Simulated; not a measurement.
## HfN: response to strain

The parent structure is HfN in the rock salt structure (space group Fm-3m, No. 225; a = 4.5482 Å; relaxed with 0.1 eV smearing). Axes: x, y, z lie along the cube axes.

Strains are applied to the cell and any free atomic positions relax.

Computed with PBE (plane waves to 420 eV, PAW, spin-orbit coupling left out).

Notes on the quantities. energy relative to the base: free energy F.

```tsv
uniaxial strain ε_zz (%)	energy relative to the base (meV/atom)
-3	21.3
-2.5	14.5
-2	9.1
-1.5	5.0
-1	2.2
-0.5	?
0	0.0
```

Fit ΔE = Aε² + Bε³ (ε in %) to the rows shown and predict the withheld row.

Least squares on the printed values gives A = 2.09 and B = -0.092 meV/atom (largest residual 0.0 meV/atom); this predicts 0.5 meV/atom, and the run gives 0.5 meV/atom, in agreement.

Whether these cells are dynamically stable was not tested. The final runs are not spin-polarised. An odd electron count without spin: HfN.

The program is a first-principles code.
